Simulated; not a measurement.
Faces of fcc Cu, relaxed in 1x1 cells (a = 3.630 Å):

Computed with PBE (plane waves to 420 eV, PAW).

```tsv
face	γ (J/m²)
(100)	1.48
(110)	1.55
(111)	1.34
(210)	1.63
(211)	1.52
(221)	1.49
(310)	1.61
(311)	1.56
(320)	1.63
(321)	1.58
(322)	1.45
(331)	1.52
(332)	1.44
```

In the Wulff construction from these faces alone, which appear on the equilibrium crystal, and with what shares of the area?

(111) 45 %, (100) 21 %, (322) 13 %, (331) 6 %, (332) 6 %, (110) 4 %, (311) 4 %, (310) 1 %. Cut off by their neighbours: (210), (211), (221), (320), (321). All of these but (320) miss only by about the last digit shown, so small errors in γ could bring them in and change the shares of the small faces. The area-weighted mean is 1.42 J/m².
